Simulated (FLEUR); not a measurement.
A self-consistent single point of HfO₂ (P4_2/nmc, 6 atoms in the cell) with FLEUR.

Method: PBEsol, all-electron FLAPW (FLEUR), scalar-relativistic valence in FLEUR.

```xyz
6
Lattice="3.6107 0.0000 0.0000 0.0000 3.6107 0.0000 0.0000 0.0000 5.2484" Properties=species:S:1:pos:R:3 pbc="T T T"
Hf     1.8053     1.8053     2.6242
Hf     0.0000     0.0000     0.0000
O      0.0000     1.8053     3.6592
O      0.0000     1.8053     1.0350
O      1.8053     0.0000     4.2134
O      1.8053     0.0000     1.5892
```

Reference input (self-consistent single point, DFT, PBE, all-electron FLAPW (FLEUR), scalar-relativistic valence): Kmax = 4.6 1/bohr; GmaxXC = 13.8 1/bohr; xcFunctional = pbe; jspins = 1; l_soc = F; mode = hist; fermiSmearingEnergy = 0.00183747 Htr; mesh (inpgen div1-3) = 5 5 3; inpgen gamma flag = false; Gmax = 13.8 1/bohr; numbands = 0; maxIterBroyd = 15. This run's input differs from it in these lines:

```diff
@@ -18,2 +18,3 @@
 &comp jspins=1 /
+&exco xctyp='PBEs' /
 &kpt div1=5 div2=5 div3=3 /
@@ -30,3 +31,3 @@
       <coreElectrons ctail="T" frcor="F" kcrel="0" coretail_lmax="0"/>
-      <xcFunctional name="pbe" relativisticCorrections="F"/>
+      <xcFunctional name="PBEs" relativisticCorrections="F"/>
       <magnetism jspins="1"/>
```

Output, abridged:

```
 Iteration:     1   Distance:      27.74656483 me/bohr^3
 Iteration:     2   Distance:      23.72652134 me/bohr^3
 Iteration:     3   Distance:       9.76936774 me/bohr^3
 Iteration:     4   Distance:       9.35166667 me/bohr^3
 Iteration:     5   Distance:       4.38213719 me/bohr^3
   [... 9 lines left out ...]
 Iteration:    15   Distance:       0.00003560 me/bohr^3
 Iteration:    16   Distance:       0.00003140 me/bohr^3
 Iteration:    17   Distance:       0.00001809 me/bohr^3
 Iteration:    18   Distance:       0.00000664 me/bohr^3
 Reset of history
 Run finished successfully
 Stop message:
   Structural relaxation: new displacements generated

[file out, last iteration]
             iter=     19
[...]
          total density-effective poten   -5.2661736196E+04
          total charge density-energy d   -6.4394053223E+02
 Updated energy parameters for spin:           1
[...]
 fermi energy and band-weighting factors:
   [... 5 lines left out ...]

[...]
FERMIE:
          first approx. to ef    (T=0)  :   0.330010 htr   (energy of the highest occ. eigenvalue)
          number of occ. states  (T=0)  :        456
          first approx. to seigv (T=0)  : -13.932995 htr
          sum of weights of occ. states :  38.000000
          sum of semicore charge        :   0.000000 e
FERHIS:  Fermi-Energy by histogram:
          bandgap                     :   0.165724 htr
   [... lines left out ...]
          charge neutrality (T=0)     :   0.000000    (zero if the highest occ. eigenvalue is "entirely" occupied)
 Direct bandgap for spin            1 :   0.16782920425904146       Htr
 ---->    free energy=                    -30487.0440880948 htr
   [... lines left out ...]
      extrapolation for T->0
 ---->    total electron energy=          -30487.0440880948 htr
 ***** TOTAL FORCES ON ATOMS *****
 TOTAL FORCE FOR ATOM TYPE=  1  X=  1.706   Y=  1.706   Z=  2.480
                       FX_TOT= 0.000000 FY_TOT= 0.000000 FZ_TOT= 0.000000
 TOTAL FORCE FOR ATOM TYPE=  2  X= -1.706   Y=  1.706   Z=  4.435
                       FX_TOT= 0.000000 FY_TOT= 0.000000 FZ_TOT=-0.002902
```

The run converged in 18 iterations. FLEUR gives forces in its relaxation mode, with a further iteration, so its stop message speaks of a relaxation. Against the reference run the gap on the mesh goes from 4.629 to 4.510 eV.

The starting cell comes from a database of computed structures (which also holds hypothetical and non-ambient phases and stackings), without a prior relaxation at this level. Its lattice was rescaled by a random factor within 2.5 % of one. Spin-orbit coupling is off. Values depend on the basis (sphere radii, cutoffs, local orbitals), which need not be converged.

Cost on one core of a shared machine: roughly 3 min.
